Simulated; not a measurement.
**Magnetic orders in VPbO3**

The reference is VPbO3 (space group P4mm, No. 99; a = 3.798 Å, c = 5.028 Å; ferromagnetic).

Each order is relaxed in cell and atoms; arrows give the starting signs on the magnetic atoms.

Calculations: PBE, spin-orbit coupling left out.

Notes on the quantities. gap character: in this cell's own zone, which can be folded.

| variant | gap character | band gap | shortest interatomic distance |
|---|---|---|---|
| base | – | zero | 1.650 Å |
| ↑↓ start, q = (1/2, 1/2, 0), 10 atoms | indirect, M → Z | … | 1.648 Å |
| ↑↓ start, q = (0, 1/2, 0), 10 atoms | … | 0.36 eV | 1.648 Å |
| non-magnetic | – | zero | 1.676 Å |
| ↑↓ start, q = (0, 1/2, 1/2), 10 atoms | direct at Z | 0.24 eV | 1.649 Å |
| ↑↓ start, q = (1/2, 1/2, 1/2), 10 atoms | indirect, P → Γ | 0.51 eV | 1.648 Å |

What belongs in the blanks?


- ↑↓ start, q = (1/2, 1/2, 0), 10 atoms, band gap: 0.47 eV
- ↑↓ start, q = (0, 1/2, 0), 10 atoms, gap character: direct at U

Other magnetic orders, which the real material may have, were not ruled out. With Pb present, leaving out spin-orbit coupling can change the band edges. No phonon test of stability was made. No Hubbard U is applied, and correlation can decide whether such a compound is a metal. The ferromagnetic reference is not the ground state here: all four antiparallel orders came out lower in energy. Spin-polarised in the final run: ↑↓ start, q = (1/2, 1/2, 0), 10 atoms, base, ↑↓ start, q = (0, 1/2, 0), 10 atoms, ↑↓ start, q = (0, 1/2, 1/2), 10 atoms and ↑↓ start, q = (1/2, 1/2, 1/2), 10 atoms; the other runs are not. The zero or small gap of VPbO3 can change with the level of theory. Labels are those of the standard path for the cell's own space group.
